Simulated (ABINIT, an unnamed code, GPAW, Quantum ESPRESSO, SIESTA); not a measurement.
**One structure in several programs: NbC (Fm-3m, 2 atoms in the cell)**

Self-consistent single point, at a second geometry (lattice scaled by 0.98). First geometry:

```xyz
2
Lattice="0.0000 2.2540 2.2540 2.2540 0.0000 2.2540 2.2540 2.2540 0.0000" Properties=species:S:1:pos:R:3 pbc="T T T"
Nb     0.0000     0.0000     0.0000
C      2.2540     2.2540     2.2540
```

Shared settings, as the unnamed code writes them: kpoints.mp_grid.grid = 17 17 17; scf.occupations.method = gaussian; scf.occupations.width = 0.1 eV. Potentials and cutoffs stand in the table.

| code | model | ΔF from the first geometry (meV/atom) | pressure (GPa) | cutoff |
|---|---|---|---|---|
| Quantum ESPRESSO | PBEsol, PseudoDojo standard norm-conserving (PBESOL) pseudopotentials | -9.2 | 7.68 | 85 Ry |
| ABINIT | PBEsol, PAW (JTH v2.0 PBE PAW, files made for PBE) | -11.3 | 6.58 | 21 Ha |
| GPAW | PBEsol, GPAW PAW datasets PBEsol (made by gpaw-setup) | -16.8 | – | 900 eV |
| SIESTA | GGA PBEsol, numerical atomic orbitals DZP, PseudoDojo PBEsol standard norm-conserving potentials (rewritten from UPF to PSML) | -2.5 | 9.63 | grid 300 Ry |
| unnamed code | PBEsol, PAW files made with PBE | -11.1 | 7.08 | default |

For ABINIT (by 0.5 GPa) the energy change implies a higher mean pressure, against the two pressures, than for the other programs: a sign of finite-basis (Pulay) stress.

A dash marks a value that a program does not give, or that is left out as unsure.

On the unnamed code's run: spin polarisation is off.

The spread over the programs that give each value: ΔF from the first geometry within 14.3 meV/atom; pressure within 3.05 GPa.

SIESTA uses small atom-centred bases, whose incompleteness enters pressures, forces and empty levels differently from a plane-wave cutoff. The unnamed code's pressure is given at a fixed set of plane waves, as the other plane-wave codes print theirs; with its correction for the finite basis it is 7.23 GPa. The pressure of GPAW is left out: its cutoff lies under the one at which its stress was checked. In the pressure, SIESTA (by 2.55) lies more than 1 GPa from the median of the plane-wave programs.

The starting cell comes from a database of computed structures (which also holds hypothetical and non-ambient phases and stackings), without a prior relaxation at this level. For this run, on top of that: lattice scaled by 0.98.

Left out of this page: Elk and FLEUR (not drawn, or without a comparable value).

Keys are those of the unnamed code.
